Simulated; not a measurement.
Cell of (BeTe)4/(HgS)5 zinc blende (111) superlattice on HgS (HgS held in this type, which need not be the stable form), relaxed at this level with a, b, angles of the cell held:

```xyz
18
Lattice="4.2368 0.0000 0.0000 -2.1184 3.6692 0.0000 0.0000 0.0000 30.2730" Properties=species:S:1:pos:R:3 pbc="T T T"
Be     0.0000     0.0000    -0.2780
Te     0.0000     0.0000     2.1519
Be     0.0000     2.4461     2.8965
Te     0.0000     2.4461     5.3472
Be     2.1184     1.2231     6.1013
Te     2.1184     1.2231     8.5528
Be     0.0000     0.0000     9.2997
Te     0.0000     0.0000    11.7315
Hg     0.0000     2.4461    13.0783
S      0.0000     2.4461    15.5982
Hg     2.1184     1.2231    16.5010
S      2.1184     1.2231    19.0689
Hg     0.0000     0.0000    19.9625
S      0.0000     0.0000    22.5354
Hg     0.0000     2.4461    23.4224
S      0.0000     2.4461    25.9992
Hg     2.1184     1.2231    26.8967
S      2.1184     1.2231    29.4920
```

Computed with PBE (plane waves to 420 eV, PAW). Spin–orbit coupling is left out. Its k-point mesh 9×9×1, Fermi–Dirac width 0.01 eV.

**Question.** Give the plane-averaged electrostatic potential energy of an electron along the normal (the smooth PAW potential), about its mean over the cell.

**Answer.** 
```
z (Å) | V (eV)
    0.000 | ################ -0.68
    0.561 | ############################ 4.30
    0.981 | ############################ 4.30
    1.542 | ################## 0.47
    2.102 | ###################### 2.00
    2.523 | ############ -2.15
    3.083 | ############ -2.15
    3.644 | ########################## 3.65
    4.064 | ############################ 4.42
    4.625 | ################### 0.83
    5.045 | #################### 1.25
    5.606 | ################ -0.59
    6.167 | ######### -3.46
    6.587 | ##################### 1.57
    7.148 | ############################ 4.48
    7.708 | ###################### 1.73
    8.129 | ################### 0.63
    8.689 | ################### 0.86
    9.250 | ####### -4.19
    9.671 | ################## 0.28
   10.231 | ############################ 4.41
   10.792 | ######################## 2.92
   11.212 | #################### 0.98
   11.773 | ######################### 3.01
   12.193 | ############## -1.42
   12.754 | ##### -5.09
   13.315 | ######## -3.80
   13.735 | ################## 0.20
   14.296 | ############################# 4.79
   14.856 | ######################### 3.32
   15.277 | ############### -0.93
   15.837 | ### -5.73
   16.398 | ### -5.77
   16.818 | ######### -3.42
   17.379 | ######################## 2.87
   17.940 | ############################## 5.10
   18.360 | ######################### 3.11
   18.921 | ############ -2.12
   19.341 | ## -6.04
   19.902 | #### -5.52
   20.462 | ############# -1.62
   20.883 | ########################## 3.37
   21.443 | ############################## 5.15
   22.004 | #################### 1.23
   22.424 | ########### -2.38
   22.985 |  -6.93
   23.546 | ###### -4.55
   23.966 | ############### -1.06
   24.527 | ############################# 4.63
   25.087 | ############################# 4.73
   25.508 | ################### 0.87
   26.068 | ######## -3.88
   26.489 |  -6.83
   27.049 | ###### -4.35
   27.610 | #################### 1.01
   28.031 | ############################# 4.60
   28.591 | ############################ 4.28
   29.152 | ############## -1.33
   29.572 | ###### -4.35
   30.133 | ########### -2.60
```
